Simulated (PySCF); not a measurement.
# How far to go with the setting basis: Al (Fm-3m, 1 atom in the cell)

```
Al
1.0
    0.00000     2.03107     2.03107
    2.03107     0.00000     2.03107
    2.03107     2.03107     0.00000
Al
1
Direct
  0.00000   0.00000   0.00000
```

Computed with PBESOL, Gaussian basis gth-qzv2p, GTH pseudopotentials gth-pbe, FFT density fitting (PySCF 2.14.0).

Base settings: cell.basis = gth-dzvp; cell.pseudo = gth-pbe; cell.ke_cutoff = 50 Ha; make_kpts mesh = 2 2 2; mf.xc = PBESOL; smearing.sigma = 0.00367493 Ha; smearing.method = gauss; cell.precision = 1e-06; solver class = KRKS; density fitting = FFTDF.

Moved along: cell.basis, cell.ke_cutoff.

The second cell is the first with its lattice scaled by 0.98.

The mesh stays at the base's, so the ladder's end is converged at best in this setting alone.

The sets are ordered by size and need not be nested.

Only quantities that move along the ladder and can be compared are tabulated.

Core times come from one kind of shared machine, to one figure; runs under 30 s give none.

The starting cell has typed, rounded lattice constants, without a prior relaxation at this level. Its lattice was rescaled by up to half a per cent. Values carry the incompleteness of an atom-centred basis. The mesh is very coarse (it stands for a supercell whose shortest vector is 6 Å): a converged loop gives no converged values here.

Steps (basis (functions)): gth-szv (4); gth-szv-molopt-sr (4); gth-dzv (8); gth-dzvp-molopt-sr (13); gth-dzvp (13); gth-tzvp (17); TZVP-MOLOPT-SR-GTH (17); TZV2P-MOLOPT-SR-GTH (22); gth-tzv2p (22); gth-qzv2p (26).

Q: What is the coarsest basis (functions) that holds the free energy within 5 meV/atom?

A: Not settled: the last two steps still differ by 12 meV/atom, over half the tolerance, so the ladder does not show it.

Q: What is the coarsest basis (functions) that holds the energy of the compressed cell less the first within 2 meV/atom of the last step, with all finer ones?

A: gth-tzv2p (22); the step before is off by 2.2 meV/atom.

Q: What is the coarsest basis (functions) that holds the pressure within 0.5 GPa of the last step, with all finer ones?

A: TZVP-MOLOPT-SR-GTH (17), at about 0.1 of the last step's time; the step before is off by 1.3 GPa.

```tsv
basis (functions)	free energy less the last step's (meV/atom)	energy of the compressed cell less the first (meV/atom)	pressure (GPa)	core time / last (rough)
gth-szv (4)	556.29	27.17	0.99	–
gth-szv-molopt-sr (4)	857.88	5.35	-2.19	–
gth-dzv (8)	402.80	25.52	0.83	0.1
gth-dzvp-molopt-sr (13)	21.58	-26.27	-7.12	–
gth-dzvp (13)	66.43	-10.30	-4.72	0.2
gth-tzvp (17)	59.80	-10.62	-4.77	0.5
TZVP-MOLOPT-SR-GTH (17)	-6.83	-21.85	-6.45	0.1
TZV2P-MOLOPT-SR-GTH (22)	-8.39	-21.36	-6.37	–
gth-tzv2p (22)	12.48	-18.43	-5.95	0.5
gth-qzv2p (26)	0.00	-19.12	-6.06	1
```

Two neighbours can agree and both be off: gth-dzvp (13) and gth-tzvp (17) differ by 0.32 meV/atom in the energy of the compressed cell less the first, yet lie about 8.5 meV/atom from the last step.
